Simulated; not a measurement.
# Quick settings and what they miss: a (001) slab of MgB2 (cut from a parent of space group no. 191; 6 atoms in the cell)

Self-consistent single point.

```
MgB2
1.0
    3.09768     0.00000     0.00000
   -1.54884     2.68267     0.00000
    0.00000     0.00000    15.28130
Mg B
2 4
Direct
  0.00000   0.00000   0.44240
  0.00000   0.00000   0.67280
  0.66667   0.33333   0.32720
  0.33333   0.66667   0.32720
  0.66667   0.33333   0.55760
  0.33333   0.66667   0.55760
```

Level of theory: PBE, harder PAW files (source: dft) (plane waves).

Base settings: basis.ecutwfc = 710 eV; kpoints.mp_grid.grid = 16 16 1; hamiltonian.xc = pbe; hamiltonian.pseudopotentials = {kind: paw, source: dft}; scf.occupations.method = gaussian; scf.occupations.width = 0.05 eV.

Tight run (finer mesh or higher cutoff; not a proven limit): basis.ecutwfc: 710 eV → 995 eV; kpoints.mp_grid.grid: 16 16 1 → 22 22 1; scf.convergence.dr2_threshold: default (1e-07 eV) → 1e-09 eV. It gave Fermi level (on the code's own zero) 1.64 eV; pressure averaged over the cell with its vacuum -2.46 GPa; largest force (vector length) 0.279 eV/Å.

Quick runs, as changes from the base:
- A: the base itself
- B: basis.ecutwfc: 710 eV → 355 eV; kpoints.mp_grid.grid: 16 16 1 → 2 2 1; scf.occupations.method: gaussian → methfessel_paxton; scf.occupations.width: 0.05 eV → 0.272 eV
- C: basis.ecutwfc: 710 eV → 495 eV; kpoints.mp_grid.grid: 16 16 1 → 4 4 1; scf.convergence.dr2_threshold: default (1e-07 eV) → 0.001 eV
- D: kpoints.mp_grid.grid: 16 16 1 → 4 4 1; scf.convergence.dr2_threshold: default (1e-07 eV) → 0.001 eV
- E: basis.ecutwfc: 710 eV → 425 eV; kpoints.mp_grid.grid: 16 16 1 → 1 1 1
- F: basis.ecutwfc: 710 eV → 425 eV; kpoints.mp_grid.grid: 16 16 1 → 6 6 1

Energies are extrapolated to zero smearing width, which holds to low order in the width alone.

The count of work is k-points × plane waves × bands × iterations; it is no time. 

The starting cell comes from a database of computed structures (which also holds hypothetical and non-ambient phases and stackings), without a prior relaxation at this level. The slab is cut from that crystal, and its faces are unrelaxed. Its lattice was rescaled in the plane by a random factor within 2.5 % of one. Spin polarisation is off, though cut faces can carry moments; the slab shows no gap. The two faces of this cut differ, and no dipole correction was used.

```csv
run,energy less tight (meV/atom),largest miss in a force vector (eV/Å),count of work / tight
A,0.7,0.058,0.33
B,898.0,0.637,0.0084
C,40.8,0.909,0.031
D,25.4,0.918,0.050
E,1974.1,4.483,0.0092
F,101.4,0.358,0.056
```

Among the runs at the tight run's level, the energy misses run from 0.7 to 1974.1 meV/atom.

Keys are those of the program.
